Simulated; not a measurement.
Terminations of the (100) surface of alpha tin (Sn plane on top), measured from the surface '1x1 canted dihydride'. Atoms come from or go to: Bi: rhombohedral Bi, Br: ½ Br2(g), Cl: ½ Cl2(g), Ga: alpha gallium, H: ½ H2(g), O: ½ O2(g), P: black phosphorus, S: ⅛ S8(g), Sn: beta tin. ΔE is the energy of forming the row's surface from that one (negative: more stable at these reservoirs); the vacuum level's shift is aligned on the shared bottom. No zero-point or thermal terms. These are constructed structures in small cells; real faces may alloy, dewet or reconstruct in larger ones, and not all known structures of the face are among them. Slabs of about 12 Å, Fermi-Dirac smearing of 0.025 eV. Bottom of the slabs: dihydride, held. Relaxed from the named starts with such symmetry as they have, on meshes of like density; energies extrapolated to zero smearing; spin only where a row says so; no spin-orbit coupling, no U. Brackets mark spin-polarised runs, whose order is one that fits the cell. Where a second, spin-polarised start was run, the lower counts. A dash marks a value that is undefined for that row (no clear gap, or no work function of a gapped slab) or was not read reliably on its mesh.

Computed with PBE (plane waves to 420 eV, PAW).

| surface | atoms added per 1x1 | ΔE per 1x1 (eV) | slab gap (eV) | shift of the vacuum level (eV) | work function (eV) |
|---|---|---|---|---|---|
| 1x1 symmetric dihydride | none | 0.01 | – | 0.02 | – |
| 2x1 dimers with SH on every atom (like top atoms buckled by 0.7 Å) | -1 H, +1 S | -1.08 | – | 0.65 | – |
| 2x1 dimers with one H each [spin start, no net moment] | -1.5 H | -0.16 | – | 0.00 | 4.66 |
| 3x1 monohydride and dihydride rows | -0.667 H | -0.21 | 0.29 | 0.02 | – |
| 1x1 canted dihydride | none | 0.00 | 0.22 | 0.00 | – |
| top plane replaced by Bi dimers, 2x1 | +1 Bi, -2 H, -1 Sn | (withheld) | – | -0.37 | – |
| top plane replaced by P dimers, 2x1 | -2 H, +1 P, -1 Sn | -0.09 | – | 0.16 | 4.76 |
| top plane replaced by Ga dimers, 2x1 | +1 Ga, -2 H, -1 Sn | -0.19 | – | -0.55 | – |
| top plane replaced by bridging O, 1x1 | -2 H, +1 O, -1 Sn | (withheld) | – | 0.09 | 4.74 |
| 2x1 dimers with Cl on every atom | +1 Cl, -2 H | -1.96 | – | 1.55 | – |
| 2x1 dimers with Br on every atom | +1 Br, -2 H | -1.74 | – | 1.21 | – |

Q: Complete the blanks.

A: 
- top plane replaced by Bi dimers, 2x1, ΔE per 1x1 (eV): -0.54
- top plane replaced by bridging O, 1x1, ΔE per 1x1 (eV): -0.67
